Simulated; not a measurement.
Start of a relaxation of (BeSe)2/(ZnS)14 zinc blende (001) superlattice on ZnS:

```
CELL_PARAMETERS angstrom
      3.84930     0.00000     0.00000
      0.00000     3.84930     0.00000
      0.00000     0.00000    43.08826
ATOMIC_POSITIONS crystal
  Be 0.00000 0.00000 0.00000
  Se 0.50000 0.00000 0.02892
  Be 0.50000 0.50000 0.05785
  Se 0.00000 0.50000 0.08677
  Zn 0.00000 0.00000 0.11702
  S  0.50000 0.00000 0.14860
  Zn 0.50000 0.50000 0.18019
  S  0.00000 0.50000 0.21177
  Zn 0.00000 0.00000 0.24335
  S  0.50000 0.00000 0.27493
  Zn 0.50000 0.50000 0.30652
  S  0.00000 0.50000 0.33810
  Zn 0.00000 0.00000 0.36968
  S  0.50000 0.00000 0.40126
  Zn 0.50000 0.50000 0.43285
  S  0.00000 0.50000 0.46443
  Zn 0.00000 0.00000 0.49601
  S  0.50000 0.00000 0.52759
  Zn 0.50000 0.50000 0.55918
  S  0.00000 0.50000 0.59076
  Zn 0.00000 0.00000 0.62234
  S  0.50000 0.00000 0.65392
  Zn 0.50000 0.50000 0.68551
  S  0.00000 0.50000 0.71709
  Zn 0.00000 0.00000 0.74867
  S  0.50000 0.00000 0.78025
  Zn 0.50000 0.50000 0.81183
  S  0.00000 0.50000 0.84342
  Zn 0.00000 0.00000 0.87500
  S  0.50000 0.00000 0.90658
  Zn 0.50000 0.50000 0.93816
  S  0.00000 0.50000 0.96975
```

Level of theory: PBE (plane waves to 420 eV, PAW). No spin–orbit coupling. Its k-point mesh 6×6×1, Fermi–Dirac width 0.01 eV.

Held fixed: cell quantities a, b, angles; free forces relaxed under 0.02 eV/Å.

**Question.** What does it relax into, and how much energy is released?

**Answer.** The energy falls by 0.267 eV, and the end has space group Pmm2, which the start had and the run cannot lower.

```
CELL_PARAMETERS angstrom
      3.84930     0.00000     0.00000
      0.00000     3.84930     0.00000
      0.00000     0.00000    43.06638
ATOMIC_POSITIONS crystal
  Be 0.00000 0.00000 0.99599
  Se 0.50000 0.00000 0.02481
  Be 0.50000 0.50000 0.05366
  Se 0.00000 0.50000 0.08200
  Zn 0.00000 0.00000 0.11740
  S  0.50000 0.00000 0.14899
  Zn 0.50000 0.50000 0.18063
  S  0.00000 0.50000 0.21222
  Zn 0.00000 0.00000 0.24382
  S  0.50000 0.00000 0.27541
  Zn 0.50000 0.50000 0.30701
  S  0.00000 0.50000 0.33860
  Zn 0.00000 0.00000 0.37020
  S  0.50000 0.00000 0.40180
  Zn 0.50000 0.50000 0.43339
  S  0.00000 0.50000 0.46499
  Zn 0.00000 0.00000 0.49659
  S  0.50000 0.00000 0.52818
  Zn 0.50000 0.50000 0.55978
  S  0.00000 0.50000 0.59138
  Zn 0.00000 0.00000 0.62298
  S  0.50000 0.00000 0.65457
  Zn 0.50000 0.50000 0.68617
  S  0.00000 0.50000 0.71777
  Zn 0.00000 0.00000 0.74937
  S  0.50000 0.00000 0.78096
  Zn 0.50000 0.50000 0.81256
  S  0.00000 0.50000 0.84416
  Zn 0.00000 0.00000 0.87575
  S  0.50000 0.00000 0.90735
  Zn 0.50000 0.50000 0.93894
  S  0.00000 0.50000 0.97086
```
